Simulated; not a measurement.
Consider LiNbO3 (space group R-3c, No. 167; a = 5.185 Å, c = 13.689 Å (hexagonal axes)). This is the high-temperature paraelectric structure, held by symmetry in static calculations; the room-temperature phase is ferroelectric R3c. Axes: x lies along a and z along c of the hexagonal cell.

All numbers come from r2SCAN (PAW; 500 eV plane waves; no spin-orbit coupling).

Base values:

The volume per atom comes out as 10.62 Å³.

Perturbation: uniaxial stress, 8 GPa compression along z, with the cell and atoms free to relax against it.

Q: How does this affect the volume per atom?

A: The volume per atom falls by 0.16 Å³ to 10.46 Å³.

Q: What does the calculation give for the secant Young's modulus along z after the change?

A: The secant Young's modulus along z amounts to 230 GPa.

Load acts through the strain it causes; cell and atoms are relaxed under it. Stability under load was not tested beyond the relaxation.
